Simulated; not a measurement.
Start from MnGaGe (space group P4/nmm, No. 129; a = 3.8801 Å, c = 5.7459 Å; ferromagnetic; a cell from a computed database, its experimental status unchecked). Axes: x, y, z lie along a, b, c of the conventional cell.

Computed with PBEsol, spin-orbit coupling left out.

Before the change:

| Quantity | Result |
|---|---|
| Shortest interatomic distance | 2.479 Å |

Perturbation: tensor shear ε_xz = +1.76 % (engineering shear γ = 0.0352), atoms relaxed at fixed cell.

### Question
Estimate the effect on the largest internal atomic displacement, energy relative to the base and shortest interatomic distance.

### Answer
The largest internal atomic displacement comes out as 0.038 Å; the energy increases by 4.6 meV/atom; the shortest interatomic distance hardly moves (2.479 Å against 2.480 Å).

The magnetic state is the one reached from the starting moments; the real material's order can differ, and small cells can't hold many antiferromagnetic ones. Without a gap, meshes like the base's 12×12×8 leave anisotropic stresses uncertain by several tenths of a GPa, and small strain energies with them. The cells carry an imposed strain or load. Whether these cells are dynamically stable was not tested.
